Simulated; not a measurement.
Start from GaN in the wurtzite structure (space group P6_3mc, No. 186).

```yaml
crystal:
  lattice:
    - [3.21837, 0.00000, 0.00000]
    - [-1.60918, 2.78719, 0.00000]
    - [0.00000, 0.00000, 5.24320]
  atoms:
    - { symbol: Ga, position: [0.33333, 0.66667, 0.00014] }
    - { symbol: Ga, position: [0.66667, 0.33333, 0.50014] }
    - { symbol: N, position: [0.33333, 0.66667, 0.37686] }
    - { symbol: N, position: [0.66667, 0.33333, 0.87686] }
```

Cartesian axes are those of the cell as printed.

Calculations: plane-wave PAW DFT at the PBE level (unnamed code 420 eV), no SOC.

Perturbation: the cell is stretched by 3.00 % along x with no lateral relaxation, atoms relaxed at fixed cell.

Task: Predict the stress tensor and what it implies for the stiffness.

Result: Stress of the strained cell less that of the base (GPa, compression positive):
```
  -9.03    0.00    0.00
   0.00   -3.10    0.00
   0.00    0.00   -2.22
```

Then −Δσ_ii/ε with ε = 0.0300 gives secant stiffness values (nonlinear terms included at this strain): C11 ≈ 301 GPa, C12 ≈ 103 GPa and C13 ≈ 74 GPa.

As a check, the harmonic strain energy −½ V₀ Δσ:ε is 9.9 meV/atom; the computed energy rise is 10 meV/atom.

No phonon test of stability was made.
